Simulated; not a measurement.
## BN: energy against strain

BN (wurtzite, P6_3mc, 5.755 Å³/atom and stress up to 0.01 GPa in the relaxed cell, c along z) under a strain ε along a direction in the basal plane (axis x), the other axes held. LDA in a plane-wave DFT program (PAW, default set), 420 eV, 15×15×8 Γ-centred mesh, Fermi-Dirac smearing 0.05 eV; ions are relaxed, or left where forces stay under 0.02 eV/Å, within the symmetry of each cell.

Here s stands for strain and y for E less E0.

```csv
strain (%),E less E0 (meV/atom)
-3.00,?
-1.20,2.62
-0.60,0.65
0.00,0.00
0.60,0.63
1.20,2.49
```

### Question
Fit y against s with a parabola, and predict the withheld value at s = -3.00.

### Answer
Least squares gives y = 0.001 - 0.0467·s + 1.7738·s². Residuals (row less fit): 0.009, -0.018, -0.001, 0.018, -0.009; standard error 0.020 (degrees of freedom: 2). Twice the quadratic coefficient over the volume, 2 × 1.7738 meV × 10⁴ × 0.1602 / 5.755 Å³, is the elastic constant C11 = 988 ± 8 GPa (± standard error of the fit, which holds the terms cut off). At the withheld row, y = 0.001 - 0.0467 × (-3.0) + 1.7738 × (-3.0)² = 16.105 meV/atom. The calculation gives 17.00 meV/atom, 0.895 meV/atom above the prediction (5.3 % of the range of y in the table). The row lies outside the fitted rows, so this is an extrapolation. From the scatter of the fitted rows alone, a prediction at this place has a standard error of 0.130 meV/atom, so the miss is 6.9 times that.

A polynomial of degree 3 through the 10 other runs of the series gives 16.99 there, so most of the miss is curvature that the fit leaves out. BN is here a metastable high-pressure form. Rows are the converged runs of the series near zero and its far end; series whose fitted rows scatter by over a few per cent of the range, as at a crossing or softening among them, aren't shown in this form, nor equations of state whose B0' disagrees with the runs' pressures. Most that stay on the fit to the last digits aren't either.
